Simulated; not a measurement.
Defect: interstitial Li in orthorhombic CsSnBr3, charge state +1. All values below come from PBE, PAW (plane waves to 420 eV).

Settings: 80 host sites, the relaxed PBE lattice, one k-point at (0.250, 0.250, 0.250), smearing 0.01 eV, spin-restricted, no image-charge correction. No zero-point or tunnelling terms. Spin-orbit coupling is left out. The charge state is imposed; whether it is stable for some Fermi level was not computed. Sites that were not tried may lie lower.

Barriers: single points on a 2×2×2 k-point mesh shifted by half a step at the bands' geometries.

The step: several atoms move together, Li the farthest. Atoms about the jump, Cartesian Å from the middle of the jump, before and after:

| atom | x0 | y0 | z0 | x1 | y1 | z1 |
|---|---|---|---|---|---|---|
| Li1 | -0.37 | -0.71 | 1.14 | 0.37 | 0.71 | -1.14 |
| Br2 | 1.84 | 0.47 | 0.65 | 2.15 | 0.68 | 0.51 |
| Br3 | -0.68 | -1.71 | -1.29 | -0.48 | -1.50 | -1.70 |
| Br4 | -1.82 | 0.44 | 2.89 | -2.26 | 0.71 | 3.57 |

### Question
Give the saddle-point geometry and the barrier.

### Answer

| atom | x | y | z |
|---|---|---|---|
| Li1 | -0.20 | 0.21 | 0.56 |
| Br2 | 2.19 | 0.74 | 0.68 |
| Br3 | -0.56 | -1.42 | -1.37 |
| Br4 | -1.66 | 0.51 | 2.66 |
It lies 0.17 eV above the start and 0.11 eV above the end. The saddle point's order was not checked.
